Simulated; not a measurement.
```yaml
crystal:
  lattice:
    - [3.65676, 0.00000, 0.00000]
    - [-1.82838, 3.16685, 0.00000]
    - [0.00000, 0.00000, 29.97009]
  atoms:
    - { symbol: Be, position: [0.00000, 0.00000, 0.99994] }
    - { symbol: Se, position: [0.00000, 0.00000, 0.07511] }
    - { symbol: Be, position: [0.66667, 0.33333, 0.10018] }
    - { symbol: Se, position: [0.66667, 0.33333, 0.17493] }
    - { symbol: Be, position: [0.33333, 0.66667, 0.19991] }
    - { symbol: Se, position: [0.33333, 0.66667, 0.27470] }
    - { symbol: Be, position: [0.00000, 0.00000, 0.29983] }
    - { symbol: Se, position: [0.00000, 0.00000, 0.37500] }
    - { symbol: Be, position: [0.33333, 0.66667, 0.40007] }
    - { symbol: Se, position: [0.33333, 0.66667, 0.47481] }
    - { symbol: Be, position: [0.66667, 0.33333, 0.49994] }
    - { symbol: Se, position: [0.66667, 0.33333, 0.57511] }
    - { symbol: Be, position: [0.33333, 0.66667, 0.60017] }
    - { symbol: Se, position: [0.33333, 0.66667, 0.67491] }
    - { symbol: Be, position: [0.00000, 0.00000, 0.70005] }
    - { symbol: Se, position: [0.00000, 0.00000, 0.77521] }
    - { symbol: Be, position: [0.33333, 0.66667, 0.80029] }
    - { symbol: Se, position: [0.33333, 0.66667, 0.87504] }
    - { symbol: Be, position: [0.66667, 0.33333, 0.90001] }
    - { symbol: Se, position: [0.66667, 0.33333, 0.97480] }
```

The numbers are results of PBE (plane waves to 420 eV, PAW), not measurements. Scalar-relativistic, without spin–orbit coupling; PBE gaps are too small against experiment. Its k-point mesh 9×9×2, Fermi–Dirac width 0.01 eV.

Which polytype is this, and how does it compare with the cubic form?

BeSe 10H (hcchchchcc), stacking ACBABCBABC, hexagonality 40 %, space group P3m1 (a stacking that need not occur in nature); +2.0 meV/atom against 3C, layer spacing over a = 0.8196 (ideal 0.8165).
